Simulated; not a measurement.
Step 3 of the relaxation of N on the O site in beta Ga2O3, charge −1: positions (Å) and forces (eV/Å). Method: PBE, PAW (plane waves to 420 eV). Γ-point k-points, no spin polarisation. The relaxation began from host sites, with small random moves. Other starts of this defect can end lower.

```
160
Lattice="12.4550 0.0000 0.0019 0.0000 12.3337 0.0000 -2.7845 0.0000 11.4200" Properties=species:S:1:pos:R:3:forces:R:3 pbc="T T T"
Ga     0.0074     0.0018     4.5407   -0.0533   -0.0328    0.0764
Ga     1.5741     1.4862     1.7010   -0.0698    0.3661    0.3117
Ga     3.2657     0.0028     3.9482    0.0474   -0.0465    0.0832
Ga     4.7767     1.5307     1.1763    0.1232    0.0386    0.0140
Ga     6.2225     1.5403     4.5378    0.0302    0.0394    0.0354
Ga     7.7488     0.0011     1.7953    0.0101   -0.0124   -0.0017
Ga     9.5195     1.5392     3.9159   -0.0764    0.0317    0.0307
Ga    11.0657    -0.0031     1.1785   -0.1544    0.0179    0.0167
O     -1.0040     1.5444     4.2571    0.0366   -0.0466   -0.0238
N      2.0431    -0.0007     0.6393    0.2035    0.0050    0.0819
O      1.3933     0.0027     3.3004    0.0151    0.0003   -0.1829
O      3.4818     1.5872     2.5470   -0.0222   -0.0651   -0.0990
O      2.9570     1.5572     5.1236   -0.0051   -0.0438   -0.0998
O      5.8056     0.0024     1.4732   -0.0905    0.0009   -0.0264
O      5.2280    -0.0027     4.2647   -0.0532    0.0233   -0.0308
O      8.0971     1.5417     0.6263    0.0303   -0.0007    0.0108
O      7.5931     1.5432     3.2289    0.0292   -0.0244   -0.0349
O      9.6708     0.0005     2.4875    0.0729   -0.0066   -0.0288
O      9.1625     0.0016     5.0933    0.0296    0.0061   -0.0346
O     12.0235     1.5533     1.4865    0.1726   -0.0840   -0.0011
Ga    -1.3430     0.0045    10.3421   -0.1631   -0.0471   -0.6340
Ga     0.1434     1.5340     7.5142   -0.0166    0.0148   -0.0851
Ga     1.8922    -0.0005     9.6296    0.0825   -0.0261   -0.0311
Ga     3.4453     1.5472     6.9031    0.0834    0.0081   -0.0247
Ga     4.8483     1.5405    10.2492    0.0131    0.0264   -0.0327
Ga     6.3866     0.0007     7.5065   -0.0353   -0.0101   -0.0073
Ga     8.1468     1.5419     9.6384   -0.0818    0.0212   -0.0706
Ga     9.6582     0.0036     6.8857   -0.0162   -0.0280    0.0239
O     -2.3796     1.5438     9.9245    0.0554   -0.0685    0.0333
O      0.4802     0.0000     6.3357   -0.0154    0.0481    0.0486
O     -0.0131    -0.0047     8.9212    0.0044    0.0539    0.0612
O      2.0704     1.5527     8.1903   -0.0704   -0.0156    0.0896
O      1.6152     1.5625    10.7758   -0.0873   -0.0546    0.1285
O      4.4445     0.0016     7.1906   -0.0199    0.0381   -0.0060
O      3.8581     0.0007     9.9393   -0.0666    0.0173    0.0091
O      6.7169     1.5451     6.3309   -0.0020   -0.0194    0.0340
O      6.2231     1.5489     8.9401    0.0070   -0.0206    0.0167
O      8.2856     0.0010     8.1917    0.0548    0.0115    0.0365
O      7.7765     0.0009    10.8022    0.0766    0.0023    0.0713
O     10.6511     1.5469     7.1686    0.0645   -0.0389    0.0204
Ga     0.0171     3.0755     4.5273   -0.0159    0.1071   -0.0165
Ga     1.5271     4.6133     1.8009   -0.0045    0.1246    0.0896
Ga     3.2895     3.0742     3.9140    0.0296    0.1121    0.0619
Ga     4.8212     4.6220     1.1746    0.0282    0.0606    0.0398
Ga     6.2431     4.6272     4.5447   -0.0106    0.0570    0.0399
Ga     7.7451     3.0817     1.7972    0.0163    0.0263   -0.0071
Ga     9.5235     4.6223     3.9144   -0.0176    0.0476    0.0250
Ga    11.0399     3.0819     1.1789   -0.0870    0.1181   -0.0105
O     -0.9928     4.6250     4.2522    0.0254   -0.0618   -0.0095
O      1.8830     3.1239     0.6067    0.0266   -0.1873    0.0524
O      1.3766     3.1026     3.2199    0.0046   -0.0641   -0.0340
O      3.4614     4.6413     2.4893   -0.0379   -0.0553   -0.0534
O      2.9598     4.6282     5.0859   -0.0212   -0.0282    0.0224
O      5.8112     3.0761     1.4625   -0.0846   -0.0538   -0.0116
O      5.2457     3.0938     4.2614   -0.0526   -0.0467   -0.0239
O      8.1054     4.6287     0.6285    0.0005   -0.0404    0.0173
O      7.5999     4.6327     3.2258    0.0070   -0.0364   -0.0077
O      9.6640     3.0929     2.4883    0.0513   -0.0535   -0.0098
O      9.1661     3.0867     5.0881    0.0161   -0.0263   -0.0071
O     12.0314     4.6282     1.4747    0.0393   -0.0704   -0.0097
Ga    -1.3922     3.0821    10.2411   -0.0086    0.0882   -0.0754
Ga     0.1427     4.6174     7.5043   -0.0203    0.0943   -0.0414
Ga     1.9178     3.0897     9.6208    0.0623    0.0947   -0.0269
Ga     3.4338     4.6270     6.8783    0.0756    0.0570   -0.0236
Ga     4.8591     4.6277    10.2514    0.0289    0.0657   -0.0188
Ga     6.3816     3.0846     7.5067   -0.0005    0.0369   -0.0128
Ga     8.1395     4.6279     9.6294   -0.0647    0.0750   -0.0557
Ga     9.6573     3.0838     6.8804   -0.0571    0.0657   -0.0375
O     -2.3817     4.6381     9.9454    0.0672   -0.0903    0.0202
O      0.4798     3.0822     6.3296    0.0043   -0.0253    0.0442
O     -0.0126     3.0939     8.9318    0.0037   -0.0409    0.0307
O      2.0698     4.6347     8.1917   -0.0508   -0.0645    0.0120
O      1.5806     4.6346    10.7941   -0.0393   -0.0729   -0.0249
O      4.4423     3.0956     7.1889   -0.0523   -0.0556   -0.0093
O      3.8706     3.0930     9.9440   -0.0926   -0.0661   -0.0091
O      6.7251     4.6331     6.3384    0.0000   -0.0428   -0.0072
O      6.2228     4.6371     8.9368   -0.0030   -0.0389    0.0265
O      8.2888     3.0942     8.1912    0.0560   -0.0406    0.0364
O      7.7819     3.0937    10.7989    0.0353   -0.0613    0.0252
O     10.6508     4.6279     7.1729    0.0613   -0.0354    0.0290
Ga     0.0065     6.1674     4.5429    0.0004    0.0252   -0.0149
Ga     1.5280     7.7150     1.8075    0.0061   -0.0473    0.0435
Ga     3.2991     6.1651     3.9053    0.0265    0.0451    0.0409
Ga     4.8201     7.7112     1.1739    0.0068   -0.0180    0.0174
Ga     6.2413     7.7073     4.5458   -0.0149   -0.0240    0.0481
Ga     7.7578     6.1685     1.8029    0.0019    0.0092   -0.0252
Ga     9.5222     7.7134     3.9146    0.0036   -0.0374    0.0269
Ga    11.0445     6.1673     1.1732   -0.0620    0.0201   -0.0041
O     -0.9910     7.7117     4.2512   -0.0050    0.0296   -0.0131
O      1.8667     6.1673     0.6363    0.0015   -0.0209   -0.0420
O      1.3715     6.1679     3.2334   -0.0066   -0.0226   -0.0170
O      3.4607     7.6919     2.4896   -0.0182    0.0309   -0.0490
O      2.9584     7.7069     5.0861   -0.0136   -0.0051   -0.0018
O      5.8207     6.1677     1.4657   -0.0254   -0.0180   -0.0059
O      5.2445     6.1675     4.2525   -0.0017   -0.0213   -0.0130
O      8.1055     7.7085     0.6288   -0.0002    0.0152    0.0267
O      7.5980     7.7034     3.2274    0.0236    0.0279   -0.0194
O      9.6773     6.1692     2.4876    0.0196   -0.0083   -0.0036
O      9.1757     6.1677     5.0861    0.0127    0.0002   -0.0048
O     12.0360     7.7053     1.4719    0.0103    0.0431    0.0046
Ga    -1.3743     6.1720    10.2588   -0.0258    0.0263   -0.0065
Ga     0.1415     7.7175     7.5089   -0.0104   -0.0232   -0.0528
Ga     1.9115     6.1686     9.6234    0.0476    0.0321   -0.0093
Ga     3.4344     7.7099     6.8771    0.0555    0.0000   -0.0205
Ga     4.8596     7.7042    10.2519    0.0232    0.0006   -0.0251
Ga     6.3752     6.1681     7.5109    0.0163    0.0241   -0.0060
Ga     8.1400     7.7113     9.6286   -0.0254   -0.0385   -0.0529
Ga     9.6578     6.1696     6.8803   -0.0611    0.0123    0.0065
O     -2.3773     7.7087     9.9459    0.0217    0.0075    0.0192
O      0.4809     6.1708     6.3393    0.0033   -0.0415    0.0147
O     -0.0135     6.1708     8.9386    0.0226   -0.0280    0.0155
O      2.0717     7.7058     8.1908   -0.0554    0.0038    0.0213
O      1.5787     7.7055    10.7922   -0.0231    0.0045    0.0153
O      4.4343     6.1695     7.1768   -0.0499   -0.0359   -0.0052
O      3.8621     6.1673     9.9482   -0.0495   -0.0259    0.0014
O      6.7232     7.7052     6.3397    0.0099    0.0120   -0.0179
O      6.2216     7.7032     8.9364    0.0069    0.0102    0.0343
O      8.2953     6.1716     8.1966    0.0283   -0.0222    0.0037
O      7.7814     6.1721    10.7981    0.0212   -0.0340    0.0266
O     10.6503     7.7112     7.1745    0.0496    0.0179    0.0132
Ga     0.0194     9.2586     4.5305    0.0027   -0.0866    0.0129
Ga     1.5783    10.8438     1.7021   -0.0554   -0.3548    0.3024
Ga     3.2888     9.2599     3.9136    0.0343   -0.0997    0.0893
Ga     4.7809    10.8055     1.1789    0.1009   -0.0825    0.0062
Ga     6.2279    10.7916     4.5392   -0.0063   -0.0595    0.0535
Ga     7.7452     9.2542     1.7986    0.0087   -0.0386   -0.0260
Ga     9.5203    10.7968     3.9171   -0.0493   -0.0481    0.0342
Ga    11.0436     9.2503     1.1813   -0.0874   -0.0975   -0.0181
O     -1.0033    10.7896     4.2655    0.0270    0.0743   -0.0588
O      1.8873     9.2108     0.6116    0.0099    0.1602    0.0278
O      1.3779     9.2303     3.2215   -0.0150    0.0716   -0.0216
O      3.4834    10.7427     2.5484   -0.0274    0.1200   -0.1247
O      2.9523    10.7804     5.1224    0.0047    0.0555   -0.1063
O      5.8103     9.2563     1.4660   -0.0650    0.0751   -0.0081
O      5.2429     9.2414     4.2658   -0.0109    0.0462   -0.0286
O      8.0964    10.7917     0.6250    0.0185    0.0304    0.0313
O      7.5956    10.7906     3.2285    0.0116    0.0351   -0.0281
O      9.6648     9.2425     2.4883    0.0607    0.0503   -0.0059
O      9.1636     9.2479     5.0881    0.0157    0.0377   -0.0147
O     12.0291    10.7793     1.4922    0.1219    0.0764   -0.0172
Ga    -1.3880     9.2613    10.2446    0.0270   -0.1197   -0.0535
Ga     0.1385    10.8048     7.5126    0.0415   -0.0980   -0.0556
Ga     1.9186     9.2451     9.6161    0.0693   -0.0574   -0.0207
Ga     3.4477    10.7924     6.8998    0.0170   -0.0716   -0.0090
Ga     4.8447    10.7921    10.2483    0.0178   -0.0482   -0.0332
Ga     6.3815     9.2515     7.5095   -0.0287   -0.0407   -0.0058
Ga     8.1475    10.7958     9.6408   -0.0674   -0.0521   -0.0870
Ga     9.6555     9.2546     6.8799   -0.0492   -0.0769   -0.0194
O     -2.3753    10.7942     9.9189    0.0169    0.1357    0.0560
O      0.4816     9.2542     6.3340   -0.0178    0.0156    0.0117
O     -0.0099     9.2395     8.9343   -0.0208    0.0775    0.0216
O      2.0726    10.7799     8.1898   -0.0758    0.0651    0.0787
O      1.6258    10.7728    10.7773   -0.1138    0.0580    0.1296
O      4.4411     9.2427     7.1862   -0.0211    0.0475   -0.0052
O      3.8696     9.2391     9.9412   -0.0565    0.0586    0.0093
O      6.7194    10.7882     6.3341   -0.0024    0.0486   -0.0032
O      6.2216    10.7852     8.9412    0.0201    0.0431    0.0156
O      8.2907     9.2428     8.1943    0.0371    0.0477    0.0183
O      7.7860     9.2440    10.8008    0.0268    0.0706    0.0383
O     10.6501    10.7912     7.1621    0.0471    0.0565    0.0360
```

The cell's energy here lies 0.038 eV above the relaxed end, reached after 6 steps.
